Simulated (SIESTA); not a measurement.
SIESTA on a (001) slab of VBrO (cut from a parent of space group no. 59; 6 atoms in the cell)

A self-consistent loop that failed, and attempts to fix it. Method: DFT, GGA PBEsol+U, numerical atomic orbitals DZP, PseudoDojo PBEsol standard norm-conserving potentials (rewritten from UPF to PSML).

Input:

```
# files in the folder: V.psml Br.psml O.psml (PseudoDojo PBEsol standard)
SystemName  VBrO
SystemLabel vbro

NumberOfAtoms                6
NumberOfSpecies              3
%block ChemicalSpeciesLabel
  1 23 V
  2 35 Br
  3 8 O
%endblock ChemicalSpeciesLabel
LatticeConstant              1.0 Bohr
%block LatticeVectors
     6.497794934    0.000000000    0.000000000
     0.000000000    7.158643498    0.000000000
     0.000000000    0.000000000   36.882892154
%endblock LatticeVectors
AtomicCoordinatesFormat      Bohr
%block AtomicCoordinatesAndAtomicSpecies
     3.248897467    3.579321749   16.737272045  1
     0.000000000    0.000000000   20.145620109  1
     0.000000000    3.579321749   13.228086154  2
     3.248897467    0.000000000   23.654806000  2
     3.248897467    0.000000000   17.823694516  3
     0.000000000    3.579321749   19.059197638  3
%endblock AtomicCoordinatesAndAtomicSpecies

XC.functional                GGA
XC.authors                   PBEsol
PAO.BasisSize                DZP
PAO.EnergyShift              0.01 Ry
MeshCutoff                   350 Ry
%block kgrid.MonkhorstPack
    3   0   0  0.0
    0   3   0  0.0
    0   0   1  0.0
%endblock kgrid.MonkhorstPack
OccupationFunction           FD
ElectronicTemperature        116.05 K
Spin                         polarized
%block DM.InitSpin
  1 +2.00
  2 +2.00
  3 +0.00
  4 +0.00
  5 +0.00
  6 +0.00
%endblock DM.InitSpin
DFTU.ProjectorGenerationMethod 2
DFTU.CutoffNorm              0.9
DFTU.FirstIteration          true
%block DFTU.proj
  V 1
  n=3 2
  3.25 0.00
  0.00 0.00
%endblock DFTU.proj

MaxSCFIterations             150
SCF.Mixer.Method             Pulay
SCF.Mixer.Weight             0.1
SCF.Mixer.History            6
SCF.DM.Tolerance             1.0E-04
Diag.ParallelOverK           true
WriteForces                  true
Charge.Mulliken              end
```

Log, with long lists cut:

```
        iscf     Eharris(eV)        E_KS(eV)     FreeEng(eV)     dDmax    Ef(eV) dHmax(eV)
   scf:    1    -5732.510441    -5751.394214    -5751.394672  0.822775 -2.405929 12.844247
     spin moment: {S} , |S| = {        0.0        0.0    4.00000 }     4.00000
   scf:    2    -5762.017262    -5757.206386    -5757.206407  0.123222 -3.338186  8.039803
     spin moment: {S} , |S| = {        0.0        0.0    4.00000 }     4.00000
   scf:    3    -5762.105042    -5761.786580    -5761.791276  0.135111 -4.715823  1.909629
     spin moment: {S} , |S| = {        0.0        0.0    4.00000 }     4.00000
   scf:    4    -5760.365294    -5761.355677    -5761.360335  0.045501 -4.200877  3.506733
   [... lines left out ...]
     spin moment: {S} , |S| = {        0.0        0.0    4.00000 }     4.00000
hubbard_term: recalculating local occupations  116
hubbard_term: maximum change in local occup.    0.002040
hubbard_term: recalculating Hamiltonian
   scf:  149    -5761.982641    -5761.982527    -5761.985102  0.001819 -4.962362  0.006435
     spin moment: {S} , |S| = {        0.0        0.0    4.00000 }     4.00000
hubbard_term: recalculating local occupations  117
hubbard_term: maximum change in local occup.    0.002148
hubbard_term: recalculating Hamiltonian
   scf:  150    -5761.982670    -5761.982587    -5761.985113  0.001908 -4.961320  0.008399
     spin moment: {S} , |S| = {        0.0        0.0    4.00000 }     4.00000
SCF_NOT_CONV: SCF did not converge in maximum number of steps (required).
SCF_NOT_CONV: SCF did not converge in maximum number of steps (required).
Geom step, scf iteration, dDmax, dHmax:    0   150      0.001908     0.000617
Geom step, scf iteration, dDmax, dHmax:    0   150      0.001908     0.000617

ABNORMAL_TERMINATION
ABNORMAL_TERMINATION
Stopping Program from Node:    0
Stopping Program from Node:    0
```

Problem. Which changes of the SCF settings fix it?

Solution. Several changes work. Each of the five rows below is a separate run from the same input, and each converged; other changes may work too.

```
change                                                                                         ending  iterations  energy (eV/atom)  net moment (μB/atom)
------------------------------------------------------------------------------------------  ---------  ----------  ----------------  --------------------
MaxSCFIterations: 150 → 300; SCF.Mixer.Weight: 0.1 → 0.02                                   converged         141         -960.4516                  0.67
MaxSCFIterations: 150 → 300; SCF.Mixer.History: 6 → 5                                       converged          66         -960.4516                  0.67
MaxSCFIterations: 150 → 300; SCF.Mixer.Method: Pulay → Broyden; SCF.Mix: default → density  converged          75         -960.4516                  0.67
MaxSCFIterations: 150 → 300; SCF.Mixer.Weight: 0.1 → 0.2                                    converged          50         -960.4516                  0.67
ElectronicTemperature: 116.05 K → 2320.9 K                                                  converged          97         -960.4530                  0.67
```

The starting cell comes from a database of computed structures (which also holds hypothetical and non-ambient phases and stackings), without a prior relaxation at this level. The slab is cut from that crystal, and its faces are unrelaxed. Its lattice was rescaled by up to half a per cent.
